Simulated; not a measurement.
System: ZrSiO₄ (I4₁/amd, No. 141). Method: PBE (PAW).

Run with plane-wave cutoff 520 eV, 8×8×8 k mesh, scalar-relativistic PAW data made under PBE.

Computed at the level's own relaxed cell.

Task: What does this level give for the Voigt–Reuss–Hill bulk modulus, polycrystal shear modulus (Hill average), Young modulus and Poisson ratio?

Result: 
- Voigt–Reuss–Hill bulk modulus: 204 GPa
- polycrystal shear modulus (Hill average): 96.9 GPa
- Young modulus: 251 GPa
- Poisson ratio: 0.295

Elastic constants are with the ions relaxed.

Static lattice: no zero-point or thermal effects.

The program is a quantum-chemistry and plane-wave code.
